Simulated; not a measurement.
# Sb with two functionals, uniaxial strain ε_yy = +2.50 %

Base system: Sb (space group R-3m, No. 166; a = 4.320 Å, c = 11.023 Å (hexagonal axes); relaxed with 0.1 eV smearing). Axes: x lies along a and z along c of the hexagonal cell.

(Cell as relaxed with PBE-D3(BJ).)

Levels (PAW): PBE-D3(BJ) (420 eV, scalar-relativistic without spin-orbit coupling); r2SCAN+rVV10 (500 eV, no SOC).

Each level relaxes its own structure.

```tsv
base	PBE-D3(BJ)	r2SCAN+rVV10
volume per atom	29.69 Å³	30.63 Å³
lattice parameter a	4.320 Å	4.326 Å
band gap	zero	zero
```

Modification: uniaxial strain ε_yy = +2.50 %, all other strain components held at zero; the atoms relax in the strained cell.

```csv
quantity,PBE-D3(BJ),r2SCAN+rVV10
shortest interatomic distance,2.943 Å,(withheld)
"pressure (mean of the normal stresses, compression positive)",-1.2 GPa,(withheld)
```

Question: Predict the r2SCAN+rVV10 column.

Answer: 
- shortest interatomic distance, r2SCAN+rVV10: 2.928 Å
- pressure (mean of the normal stresses, compression positive), r2SCAN+rVV10: -1.2 GPa

PBE-D3(BJ)'s shortest interatomic distance lies 0.015 Å above r2SCAN+rVV10's (0.5 %); the two agree on the pressure. Neither level is exact; r2SCAN+rVV10 is the comparison here, not a measurement.

With Sb present, leaving out spin-orbit coupling can change the band edges. No phonon test of stability was made.
